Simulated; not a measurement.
The reference is a hypothetical crystal of BN, made by putting B and N on the sites of a known structure type (space group P6_422, No. 181; a = 2.595 Å, c = 5.797 Å). Axes: x lies along a and z along c of the hexagonal cell.

Now apply this change: uniaxial strain ε_yy = −0.96 %, all other strain components held at zero; the atoms relax in the strained cell.

Levels (PAW): PBEsol (420 eV, scalar-relativistic without spin-orbit coupling); r2SCAN (500 eV, no spin-orbit coupling).

The geometry is relaxed with PBEsol.

```
Item               Result
---------------  --------
PBEsol pressure  3.79 GPa
PBEsol band gap   3.56 eV
```

Task: What does r2SCAN give at this geometry for the pressure, gap character and band gap?

Result: The pressure increases by 3.30 GPa to 7.09 GPa; the gap character is indirect, Γ → Y; the band gap rises by 0.65 eV (3.56 eV → 4.20 eV) (uncertain: the band edge found is a saddle point, so the true edge may lie at another k-point and the gap may be smaller).

The other levels were not relaxed again; they use the same geometry. No symmetry-breaking start was tried, so stability is untested. The base started in P3_121 and relaxed to P6_422 at this level. k-point labels follow each cell's own Brillouin zone.
